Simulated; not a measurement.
# Amorphous Ti$_{20}$O$_{41}$Ag$_{2}$

The cell was made by melting and quenching with the CHGNet potential and then relaxed with DFT. O atoms were pushed apart under 1.9 Å during the dynamics, to hinder bonds among them. The hot cell started wider than the set density and was brought back towards it in steps. It is the lowest in DFT energy of 2 quenches. It is a model cell: composition and starting density were chosen by hand, and all elements were melted together. No dispersion term was used.

Methods: PBE, scalar-relativistic without spin-orbit coupling; r2SCAN, scalar-relativistic without spin-orbit coupling; HSE06, scalar-relativistic without spin-orbit coupling. Geometry, pressure, stress and energy are those of the PBE run. Its sampling: a 2×2×2 Γ-centred mesh; Fermi-Dirac width 0.02 eV; no spin polarisation. Other functionals are single points at the zone centre (r2SCAN at 500 eV; exact exchange cut at the cell's faces), free to take moments where seeds were set. At PBE the levels at the filled edge of the gap are localised (band-tail or defect states), and the nearest spread-out levels lie 2.7 eV apart at the zone centre.

```yaml
number_of_atoms_in_the_cell: 63
Density (volume relaxed, without dispersion): 3.81 g/cm³
volume_per_atom: 12.66 Å³
Pressure on a 2×2×2 Γ-centred mesh: 0.6 kbar
Largest force and stress component on that mesh (the relaxation ran on the zone centre alone): 0.18 eV/Å and 0.2 GPa
Energy relative to anatase TiO2 + Ag2O (Pn-3m) (lowest mix at this level among the phases computed, not always the ambient ones): 0.135 eV/atom
Level gap on a 2×2×2 Γ-centred mesh (PBE): 2.30 eV
Level gap at the zone centre (PBE): 2.37 eV
Level gap at the zone centre (r2SCAN): 2.64 eV
Level gap at the zone centre (HSE06): 3.87 eV
```

Neighbours within Ti-Ti 3.12 Å, Ti-O 2.52 Å, Ti-Ag 3.16 Å, O-O 1.58 Å, O-Ag 2.53 Å, Ag-Ag 3.19 Å count as bonded. Two cations that share two anions don't count as bonded, nor two that share one unless they lie closer than Ti-Ti 3.04 Å, Ti-Ag 3.07 Å, Ag-Ag 3.10 Å.

The mean coordination of Ti by anions is 5.40 (12 with 5, 8 with 6); 1 close contacts or bonds to cations besides. The mean coordination of O is 2.76 (11 with 2, 29 with 3, 1 with 4), the mean coordination of Ag by anions is 2.50 (1 with 2, 1 with 3); 1 close contacts or bonds to cations besides and the mean Ti-O bond is 1.961 Å (spread 0.125 Å, 108 counted). The mean O-Ag bond is 2.362 Å (spread 0.120 Å, 5 counted).

Its density started from a set value of 3.87 g/cm³. The quench (nominally 300 K/ps over its main leg) was far faster than any real one, so the model tends to hold more defects than a real film. Values belong to this one cell and scatter from quench to quench. Volume and shape were free in the relaxation. On a 2×2×2 Γ-centred mesh force components of up to 0.18 eV/Å stay, since the relaxation ran on the zone centre alone.
